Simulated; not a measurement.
A self-consistent single point of Cs₂ZnFeC₆N₆ (P1, 16 atoms in the cell) with the unnamed code.

Level of theory: HSE06, default PAW files made with PBE (plane waves; the unnamed code).

```
CELL_PARAMETERS angstrom
      0.00000     5.22614     5.22614
      5.22614     0.00000     5.22614
      5.22614     5.22614     0.00000
ATOMIC_POSITIONS crystal
  Cs 0.26197 0.23736 0.24538
  Cs 0.75210 0.75975 0.74589
  Zn 0.49978 0.49177 0.50902
  Fe 0.99691 0.00925 0.01056
  C  0.82187 0.17288 0.81954
  C  0.17729 0.83070 0.17540
  C  0.81404 0.18685 0.17687
  C  0.18486 0.81721 0.82309
  C  0.81513 0.81587 0.18967
  C  0.18371 0.17541 0.80980
  N  0.70552 0.29340 0.29471
  N  0.29037 0.70226 0.69634
  N  0.29363 0.70085 0.29872
  N  0.70235 0.29790 0.71062
  N  0.29314 0.29425 0.70726
  N  0.70733 0.71430 0.28716
```

Reference input (self-consistent single point, DFT, HSE06, plane waves, default PAW files made with PBE): basis.ecutwfc = 420 eV; kpoints.mp_grid.grid = 2 2 2; hamiltonian.xc = hse06; hamiltonian.pseudopotentials = {kind: paw} (the program's default PAW files); scf.occupations.method = fixed. This run's input differs from it in these lines:

Unnamed-code input:
```diff
@@ -24,3 +24,3 @@
 basis:
-  ecutwfc: 420.0 eV
+  ecutwfc: 250.0 eV
 kpoints:
```

Log, with long lists cut:

```
   [... inner SCF lines left out ...]
SCF 1 stopped early in 7 iterations: F = -22937.983380 eV  dr2 = 4.83e-4
Functional: x = pbe(κ = 0.804, μ = 0.2195149727645171) + 0.25 (exact − pbe) at short range (hse, ω = 0.20786987370883472 Å⁻¹), c = pbe(β = 0.06672455060314922); HSE06 as pw.x's `hse` composes it (authors' and Libxc's form: `xc: wpbeh`)
Exchange kernel: α = 0.2500, screened, ω = 0.2079 Å⁻¹, Wigner–Seitz truncation, v(0) = 1013.1970 eV·Å³, q-mesh 2×2×2, nearest image of the exchange supercell L = 14.78 Å, pair-density grid 27×27×27, without the augmentation charges, whose exchange [...]
   [... lines left out ...]
hybrid outer 2: dexx = +1.942e-5 eV, tail = 6.54e-7 eV, Δε = 7.92e-3 eV (about 2.86e-4 eV left of the loop's levels), ΔF = 3.59e-2 eV/Å (tail 6.04e-3)
Exchange kernel: α = 0.2500, screened, ω = 0.2079 Å⁻¹, Wigner–Seitz truncation, v(0) = 1013.1970 eV·Å³, q-mesh 2×2×2, nearest image of the exchange supercell L = 14.78 Å, pair-density grid 27×27×27, without the augmentation charges, whose exchange [...]
SCF 4 converged in 3 iterations: F = -22945.642442 eV  dr2 = 4.94e-9
hybrid outer 3: dexx = +6.488e-8 eV, tail = 1.25e-8 eV, Δε = 3.32e-4 eV (about 5.78e-5 eV left of the loop's levels), ΔF = 9.99e-4 eV/Å (tail 4.88e-4)
the search or the solves at the SCF's close seem to have found levels that the self-consistency loop had missed (the run counts 2) …
hybrid SCF converged: 3 outer / 19 inner (+7 warm-up), last move |dexx| = 6.49e-8 eV, tail = 1.25e-8 eV
Stability not checked (fock_operator)
Free energy (F): -22945.642442 eV
Frozen-core exchange: fock
Internal energy: -22945.642442 eV  (E = F + TS)
E sigma→0 (E₀):  -22945.642442 eV
Fermi energy:    2.630798 eV
--- Forces (eV/Å), atoms counted from 1 ---
   [... lines left out ...]
  atom  16  N     -0.26480764    -0.26778514    -8.79636563
--- Stress (GPa, compression-positive) ---
       -6.012611      -0.355927      -0.106164
       -0.355926      -6.204784       0.488031
       -0.106165       0.488030       2.878976
  P = ⅓ Tr σ = -3.1128 GPa (-31.128 kbar)
  The stress holds the Pulay correction. Without it, at fixed plane waves, as pw.x and ABINIT print it: P = -36.6124 GPa
```

The run converged, with 26 iterations in all over 4 SCF loops. Against the reference run the free energy rises by 797 meV/atom, the pressure goes from -3.31 to -3.11 GPa, the largest force goes from 9.529 to 9.128 eV/Å and the gap on the mesh goes from 5.243 to 5.157 eV.

The starting cell comes from a database of computed structures (which also holds hypothetical and non-ambient phases and stackings), without a prior relaxation at this level. Its atoms were displaced at random from the sites of space group no. 225. Forces in this geometry exceed 1 eV/Å. The unnamed code's pressure includes its estimate of the finite-basis (Pulay) stress. Without the estimate this run gives -36.61 GPa. The cutoff lies below the one recommended for these files.

Cost on one core of a shared machine: roughly 90 s.
